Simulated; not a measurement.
Start of a relaxation of rock-salt HfN (0 0 1) on Hf3N4 (0 0 1) (film strained to the substrate, started from cuts of the bulks and a machine-learned relaxation; slabs Hf23N32 and Hf16N16, which can lie off the formulas; the Hf3N4 part is a strained, spinel-like arrangement with Hf on four- and sixfold sites, not the eightfold-coordinated Th3P4-type phase), prepared with a machine-learned potential:

```xyz
87
Lattice="6.7334 0.0000 0.0542 0.0000 6.7334 -0.2143 2.9891 -2.4936 25.6858" Properties=species:S:1:pos:R:3 pbc="T T T"
Hf     1.7030     1.1674     2.7120
Hf     3.4443     6.1241     0.5531
Hf     1.7025     4.4831     2.5997
Hf     3.3507     2.9199     4.8139
Hf     5.0774     2.7898     1.6951
N      3.5255     6.3495     6.7615
N      1.6733     4.4223     4.7720
N      3.1929     2.8349     2.6711
N      5.0978     4.5693     0.5563
N      6.5254     2.9869     6.9788
N      1.7322     0.7856     0.6149
N      0.1778    -0.5300     2.8435
N      1.7282     4.7288     0.4859
Hf     5.0336     4.6674     6.8806
Hf     6.7334     2.9098     4.8387
Hf     5.0113     1.3089     6.9866
Hf     6.7491    -0.6069     0.7891
Hf     1.6664    -0.4203     5.9421
Hf     5.0607    -0.4885     3.9313
N      0.2050     2.8257     2.6433
N      5.0944     0.9391     0.6705
N      6.5211    -0.3733     6.9942
N      1.6773     1.4087     4.8735
N      3.2301     6.1979     2.6570
N      5.0465     4.4009     4.7471
N      3.5200     2.9955     6.9582
N      5.0377     1.4298     4.8395
Hf     1.6246     1.4414    11.1645
Hf     3.3219     6.4101     8.9095
Hf     8.3353     4.7922    11.1078
Hf     3.2492     3.1974    13.2660
Hf     4.9931     3.0907    10.0973
Hf     1.6468     3.0249     7.9513
N      3.3601    -0.1191    15.4614
N      8.3145     4.6808    13.2585
N      3.1245     3.1230    11.1011
N      5.0153     4.9273     9.0209
N      6.3125     3.2493    15.4094
N      1.6490     1.1949     9.0266
N      6.8645    -0.2420    11.2862
N      1.6352     4.9191     8.9049
Hf     4.9192     4.9638    15.2506
Hf     6.6649     3.1707    13.3095
Hf     4.9074     1.5391    15.3608
Hf     6.6983    -0.2940     9.1415
Hf     1.5598    -0.1519    14.3594
Hf     4.9744    -0.2191    12.2507
N      6.8394     3.1109    11.1324
N      5.0047     1.1911     9.1396
N      6.4670    -0.1108    15.4893
N      1.5913     1.6867    13.3026
N      3.1058    -0.2534    11.2598
N      4.9563     4.7088    13.1468
N      3.5200     3.2585    15.3846
N      4.9496     1.6514    13.2458
Hf     8.1860    -1.6501    19.9070
Hf     4.8182    -1.6513    19.8503
Hf     8.1854     1.7207    19.7999
Hf     4.8175     1.7212    19.7434
Hf     6.5960    -0.0387    17.6284
Hf     3.1178    -0.0397    17.5912
Hf     6.6061     3.3244    17.4703
Hf     3.1178     3.3275    17.4294
Hf     8.1179    -1.4439    24.2146
Hf     4.7496    -1.4367    24.2386
Hf     8.1209     1.8117    24.1143
Hf     4.7539     1.8076    24.1376
Hf     6.4670     0.1071    21.9363
Hf     3.1040     0.1075    21.9086
Hf     6.4658     3.4744    21.8578
Hf     3.1034     3.4751    21.8272
N      6.5000     0.0326    19.7807
N      3.1421     0.0326    19.7502
N      6.4928     3.3988    19.6812
N      3.1485     3.3996    19.6493
N      8.2299    -1.7632    17.7586
N      4.8642    -1.6839    17.6808
N      8.2295     1.6911    17.6494
N      4.8609     1.6042    17.5773
N      6.3931     0.1845    24.0854
N      3.1136     0.1803    24.0583
N      6.4735     3.5485    24.0230
N      3.0246     3.5543    23.9929
N      8.1502    -1.5778    22.0629
N      4.7828    -1.5848    22.0271
N      8.1506     1.7975    21.9569
N      4.7835     1.8032    21.9196
```

Computed with PBE (plane waves to 420 eV, PAW). Spin–orbit coupling is left out; the runs are not spin-polarised. Its k-point mesh 4×4×1, Fermi–Dirac width 0.05 eV.

Held fixed: cell quantities a, b, gamma, which leaves the end under about 15 GPa of in-plane tension; free forces relaxed under 0.04 eV/Å.

Task: What does it relax into, and how much energy is released?

Result: The energy falls by 1.136 eV, and the end has space group P1.

```xyz
87
Lattice="6.7332 0.0007 0.0762 0.0001 6.7332 -0.2220 3.0686 -2.5076 26.1653" Properties=species:S:1:pos:R:3 pbc="T T T"
Hf     1.7262     1.1876     2.7890
Hf     3.4598     6.1259     0.6093
Hf     1.7231     4.4630     2.6800
Hf     3.3857     2.9026     4.9305
Hf     5.1031     2.7932     1.7415
N      3.5349     6.3352     6.9054
N      1.7006     4.4199     4.8601
N      3.2209     2.8273     2.7429
N      5.1156     4.5663     0.5818
N      6.5561     2.9723     7.1298
N      1.7500     0.7828     0.6567
N      0.1688    -0.5375     2.8981
N      1.7491     4.7292     0.5264
Hf     5.0477     4.6496     7.0300
Hf     6.7471     2.8953     4.9691
Hf     5.0352     1.2884     7.1406
Hf     6.7698    -0.6059     0.8685
Hf     1.6874    -0.4337     6.0650
Hf     5.0781    -0.5010     4.0448
N      0.2287     2.8265     2.7089
N      5.1162     0.9479     0.7008
N      6.5491    -0.3991     7.1615
N      1.6986     1.3773     4.9611
N      3.2795     6.1977     2.7112
N      5.0664     4.3864     4.8699
N      3.5265     2.9692     7.0955
N      5.0666     1.4097     4.9678
Hf     1.6325     1.4240    11.3594
Hf     3.3310     6.3986     9.0765
Hf     8.3520     4.7962    11.3242
Hf     3.2405     3.1869    13.4984
Hf     5.0046     3.0756    10.2977
Hf     1.6629     3.0042     8.1081
N      3.3856    -0.1140    15.7436
N      8.3345     4.6789    13.5159
N      3.1475     3.1090    11.3211
N      5.0150     4.9013     9.1962
N      6.3368     3.2542    15.6778
N      1.6498     1.1866     9.2021
N      6.8701    -0.2565    11.5050
N      1.6517     4.8901     9.0797
Hf     4.9459     4.9610    15.4963
Hf     6.6976     3.1775    13.5396
Hf     4.9420     1.5379    15.6094
Hf     6.7030    -0.3194     9.3359
Hf     1.5891    -0.1508    14.6220
Hf     4.9808    -0.2226    12.4698
N      6.8372     3.1116    11.3638
N      5.0182     1.1813     9.3185
N      6.5006    -0.1136    15.7786
N      1.6002     1.6861    13.5387
N      3.1139    -0.2542    11.4625
N      4.9662     4.7353    13.3978
N      3.5491     3.2522    15.6460
N      4.9691     1.6248    13.5003
Hf     8.2594    -1.6576    20.2915
Hf     4.8928    -1.6604    20.2000
Hf     8.2599     1.7219    20.1801
Hf     4.8931     1.7228    20.0883
Hf     6.7131    -0.0452    17.9011
Hf     3.1248    -0.0441    17.8604
Hf     6.7102     3.3193    17.7217
Hf     3.1290     3.3211    17.6810
Hf     8.2076    -1.3927    24.7391
Hf     4.8408    -1.3950    24.7695
Hf     8.2090     1.7521    24.6354
Hf     4.8419     1.7569    24.6657
Hf     6.5452     0.1034    22.3510
Hf     3.1904     0.1034    22.3130
Hf     6.5439     3.4707    22.2937
Hf     3.1928     3.4702    22.2561
N      6.5618     0.0293    20.1088
N      3.2263     0.0285    20.0711
N      6.5676     3.3957    20.0072
N      3.2203     3.3962    19.9694
N      8.2846    -1.7454    18.0432
N      4.9183    -1.7070    17.9860
N      8.2848     1.6627    17.9311
N      4.9188     1.6227    17.8759
N      6.5054     0.1767    24.5997
N      3.1804     0.1766    24.5620
N      6.5444     3.5446    24.5069
N      3.1411     3.5440    24.4687
N      8.2338    -1.5919    22.5340
N      4.8671    -1.5868    22.4862
N      8.2339     1.8058    22.4221
N      4.8676     1.7987    22.3748
```
